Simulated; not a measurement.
Ge2Sb2Te5: uniaxial strain ε_xx = −2.48 %

Consider layered Ge₂Sb₂Te₅ in the Petrov stacking, one of several proposed layer orders, with Ge layers next to the Te–Te van der Waals gap (space group P-3m1, No. 164; a = 4.213 Å, c = 17.689 Å). Axes: x lies along a and z along c of the hexagonal cell.

Perturbation: the cell is compressed by 2.48 % along x with no lateral relaxation, atoms relaxed at fixed cell.

Calculations: unnamed code, r2SCAN+rVV10, PAW, cutoff 500 eV, spin-orbit coupling left out. k-mesh 13×13×3 (Γ-centred); smearing 0.05 eV (Fermi–Dirac).

- Volume per atom = 29.47 Å³ (base 30.22 Å³)
- Space group = C2/m (No. 12) (base P-3m1 (No. 164))
- Shortest interatomic distance = 2.777 Å (base 2.808 Å)
- Pressure (mean of the normal stresses, compression positive) = 1.1 GPa (base 0.0 GPa)
- Band gap = zero (base zero)
- Largest internal atomic displacement = 0.051 Å
- Stress (xx, yy, zz, yz, xz, xy; compression positive) = (2.1, 0.7, 0.5, 0.3, 0.0, 0.0) GPa (rough)

Final structure:

```xyz
9
Lattice="4.1088 0.0000 0.0000 -2.0544 3.6488 0.0000 0.0000 0.0000 17.6894" Properties=species:S:1:pos:R:3 pbc="T T T"
Te     0.0000     0.0000     0.0000
Sb     2.0544     1.2430     2.0255
Sb     0.0000     2.4058    15.6640
Te     0.0000     2.4601     3.7883
Te     2.0544     1.1887    13.9011
Ge     0.0000     0.0440     5.9243
Ge     0.0000    -0.0440    11.7651
Te     2.0544     1.2628     7.3413
Te     0.0000     2.3860    10.3481
```

Cost of the whole job for the changed cell (relaxation, final SCF and bands): very roughly 27 core-minutes.

Without a gap, meshes like the base's 13×13×3 leave anisotropic stresses uncertain by several tenths of a GPa, and small strain energies with them. With Sb and Te present, leaving out spin-orbit coupling can change the band edges. Whether these cells are dynamically stable was not tested. All final runs are without spin polarisation. The zero gap is that of this stacking and functional; other layer orders of Ge2Sb2Te5 can differ.
